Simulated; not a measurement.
A computed series for C: response to strain

Consider C in the diamond structure (space group Fd-3m, No. 227; a = 3.5716 Å). Axes: x, y, z lie along the cube axes.

Strains are applied to the cell and any free atomic positions relax; under biaxial strain the out-of-plane vector relaxes too; under stress the whole cell relaxes.

Level of theory: PBE (PAW, without spin-orbit coupling), earlier PAW set.

| change | band gap | smallest direct gap | gap character |
|---|---|---|---|
| base | 4.13 eV | 5.58 eV | – |
| biaxial strain +2.93 %, plane normal [001], relaxed out of plane | 3.15 eV | 4.84 eV | indirect, Γ → Γ–M (75 % along) |
| biaxial strain −3.00 %, plane normal [110], relaxed out of plane | 3.66 eV | 5.18 eV | indirect, Γ → Γ–X (87 % along) |
| biaxial strain +1.45 %, plane normal [110], relaxed out of plane | 3.96 eV | 5.19 eV | indirect, Γ → Γ–T (74 % along) |
| biaxial strain +2.46 %, plane normal [110], relaxed out of plane | 3.85 eV | 4.93 eV | indirect, Γ → Γ–T (74 % along) |
| biaxial strain −0.55 %, plane normal [111], relaxed out of plane | 4.15 eV | 5.49 eV | indirect, Γ → F–Γ (25 % along) |
| isotropic strain −5.36 % | 4.51 eV | 6.04 eV | – |
| isotropic strain +3.17 % | 3.93 eV | 5.33 eV | – |
| tensor shear ε_yz = −3.57 % | 3.28 eV | 4.47 eV | indirect, Γ → X |
| uniaxial stress, 3 GPa tension along z | 4.08 eV | 5.54 eV | indirect, Γ → Γ–X (75 % along) |

A biaxial case was relaxed in a doubled cell and then solved in the primitive one. Stability under load was not tested beyond the relaxation. k-point labels follow each cell's own Brillouin zone.
